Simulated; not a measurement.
Consider YN in the rock salt structure (space group Fm-3m, No. 225; a = 4.856 Å). Axes: x, y, z lie along the cube axes.

Calculations: plane-wave PAW DFT at the PBEsol level (unnamed code 420 eV), no spin-orbit coupling.

The change: a pure shear with ε_xy = ε_yx = -0.0058, atoms relaxed at fixed cell.

### Question
Predict the stress tensor and what it implies for the stiffness.

### Answer
Stress of the strained cell less that of the base (GPa, compression positive):
```
   0.01    1.46    0.00
   1.46    0.01    0.00
   0.00    0.00   -0.01
```

Then −Δσ/γ with γ = 2ε = -0.0116 gives relaxed-ion elastic constants: C66 ≈ 126 GPa.

Whether these cells are dynamically stable was not tested. The base started in Pnma and relaxed to Fm-3m at this level.
